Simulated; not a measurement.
The reference is PtS₂ in the CdI2 type structure (space group P-3m1, No. 164; layered, stacked along the Cartesian z axis).

```
CELL_PARAMETERS angstrom
      3.58364     0.00000     0.00000
     -1.79182     3.10352     0.00000
      0.00000     0.00000     4.65679
ATOMIC_POSITIONS crystal
  Pt 0.00000 0.00000 0.00000
  S  0.66667 0.33333 0.25897
  S  0.33333 0.66667 0.74103
```

Cartesian axes are those of the cell as printed.

The values are results of DFT with PBE-D3(BJ), PAW potentials and a 420 eV plane-wave cutoff, without spin-orbit coupling, not measurements.

Base values:

| Quantity | Result |
|---|---|
| Band gap | zero |
| Gap character | absent |

One thing is altered: compressive biaxial strain of 1.50 % in the plane normal to [001], as in epitaxy on a mismatched substrate; the out-of-plane cell vector and the atoms relax.

Q: What happens to the band gap?

A: The band gap goes from zero to 0.20 eV.

Q: What does the calculation give for the valence-band top at Γ after the change?

A: The valence-band top at Γ (three highest levels, from the VBM) amounts to 0.00, -1.48, -1.48 eV.

Q: How does this affect the gap character?

A: The gap character goes from absent to indirect, with the valence-band top at Γ and the conduction-band bottom at a general point away from it.

With Pt present, leaving out spin-orbit coupling can change the band edges. Stability against distortions was not tested. All final runs are without spin polarisation. The zero gap of unstrained PtS2 belongs to this level of theory, which relaxes the layers too close together; real bulk PtS2 is a semiconductor.
